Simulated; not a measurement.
Cell and atoms of amorphous Ge28Se28Ga3:

```
Ga3Ge28Se28
1.0
   11.27243    -0.28070    -0.24136
   -0.28070    11.71556    -0.12815
   -0.24136    -0.12815    11.32036
Ge Se Ga
28 28 3
Direct
  0.67723   0.86160   0.55805
  0.77075   0.59101   0.53329
  0.56057   0.43476   0.47393
  0.33681   0.37231   0.40218
  0.82681   0.43703   0.39002
  0.74009   0.26434   0.92670
  0.76936   0.92283   0.03292
  0.06840   0.87614   0.80183
  0.10091   0.04778   0.15323
  0.52789   0.64946   0.76443
  0.29473   0.27495   0.59725
  0.06595   0.28793   0.23250
  0.27769   0.84099   0.38242
  0.43767   0.11766   0.09759
  0.11047   0.05741   0.51955
  0.37576   0.42852   0.90556
  0.11391   0.57805   0.02679
  0.94174   0.77569   0.27225
  0.49072   0.10395   0.63942
  0.78308   0.05524   0.85749
  0.66247   0.58896   0.13574
  0.97278   0.71515   0.64151
  0.18605   0.76541   0.94889
  0.79767   0.69150   0.79991
  0.46284   0.62094   0.41750
  0.08680   0.48716   0.82111
  0.89883   0.49850   0.06262
  0.52749   0.91161   0.00629
  0.22110   0.87540   0.13606
  0.97577   0.30007   0.02575
  0.86911   0.48923   0.79103
  0.64244   0.26731   0.67923
  0.74119   0.73150   0.36692
  0.30579   0.33409   0.18499
  0.03916   0.04984   0.93458
  0.99097   0.50747   0.27759
  0.10194   0.29677   0.71297
  0.24547   0.56336   0.39726
  0.45957   0.67512   0.20671
  0.89038   0.75441   0.99416
  0.59072   0.48550   0.93565
  0.65392   0.15001   0.09877
  0.88815   0.98300   0.21950
  0.39983   0.72363   0.92995
  0.40207   0.46113   0.68149
  0.23384   0.98000   0.69906
  0.40033   0.20303   0.89234
  0.05252   0.83543   0.47261
  0.44559   0.78208   0.55582
  0.58930   0.95147   0.79712
  0.28834   0.05357   0.39028
  0.16183   0.62732   0.68332
  0.90907   0.25952   0.44318
  0.61212   0.03710   0.44884
  0.64635   0.40520   0.26002
  0.87915   0.01554   0.66751
  0.19738   0.14657   0.83036
  0.27785   0.54533   0.17731
  0.76717   0.15578   0.55749
```

Level of theory: PBE-D3(BJ), scalar-relativistic without spin-orbit coupling, PAW (unnamed code default set, large-core Se) (plane waves to 420 eV). Neutral PBE cell, which sets geometry, pressure and energy: sampling: a 2×2×2 Γ-centred mesh; Fermi-Dirac width 0.05 eV; collinear spin, started from a total moment of 1 μB.

The cell was made by melting and quenching with the CHGNet potential and then relaxed with DFT. The hot cell started wider than the set density and was brought back towards it in steps. It is the lowest in DFT energy of 3 quenches. It is a model cell: composition and starting density were chosen by hand, and all elements were melted together. The geometry includes D3(BJ) dispersion. Its density started from a set value of 4.92 and ended at 4.95 g/cm³. The quench (nominally 74 K/ps over its main leg) was far faster than any real one, so the model tends to hold more defects than a real film. One small periodic cell is one sample of the glass; other quenches scatter about these values. Volume and shape were free in the relaxation.

### Question
Give the pressure, the energy against reference phases and the spacing of the highest filled and lowest empty levels.

### Answer

```json
{
 "Pressure on a 2×2×2 Γ-centred mesh": "0.06 GPa",
 "Largest force and stress component on that mesh (the relaxation ran on one k-point at (1/4, 1/4, 1/4))": "0.09 eV/Å and 0.1 GPa",
 "Energy relative to GeSe (Pnma) + Ga2Se3 (Cc) + germanium (lowest mix at this level among the phases computed, not always the ambient ones)": "0.164 eV/atom",
 "Gap on a 2×2×2 Γ-centred mesh (PBE)": "none: the levels overlap by 0.14 eV",
 "net_moment": "0.00 μB"
}
```

The levels at the Fermi energy are partly filled: the cell holds an odd number of electrons, which without a net moment can't fill whole levels in pairs. A closed spacing in one fast-quenched cell at PBE doesn't show the material to be a metal.

Cut-offs for bonds: Ge-Ge 2.85 Å, Ge-Se 2.92 Å, Ge-Ga 2.90 Å, Se-Se 2.76 Å, Se-Ga 2.90 Å, Ga-Ga 2.93 Å.
